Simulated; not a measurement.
Substrate model: Si(111) 1x1 surface, 6 top atoms, 3 bilayers, bottom bilayer H-capped and fixed, every top atom capped by Br; cell 11.5 x 6.6 Å; about 7 Å thick over the host's atoms, 18 atoms held. Method: PBE-D3(BJ) (plane waves to 420 eV, PAW). Sampling: 1x2x1 k points. The slab states were run without spin polarisation. No spin-orbit coupling. Slab thickness, cell and mesh are as stated and are not converged limits. Energies are static: no zero-point or thermal part. Each state was relaxed from one prepared geometry.

One BCl3 a cell is brought to Si(111):Br. Relaxed result near the molecule:

```csv
atom,x (Å),y (Å),z (Å)
B(a0),5.632,3.085,15.128
Cl(a1),7.176,2.265,15.124
Cl(a2),5.566,4.831,15.168
Cl(a3),4.153,2.153,15.090
```

### Question
What is the adsorption energy against the free BCl3 and the slab before, and how much of it is dispersion?

### Answer
-0.31 eV (negative: bound); the D3 term gives -0.32 eV of it. Its closest contacts to the rest of the cell: B(a0)...Br(31) 3.43 Å, Cl(a2)...Br(31) 3.75 Å, Cl(a1)...Br(31) 3.86 Å.
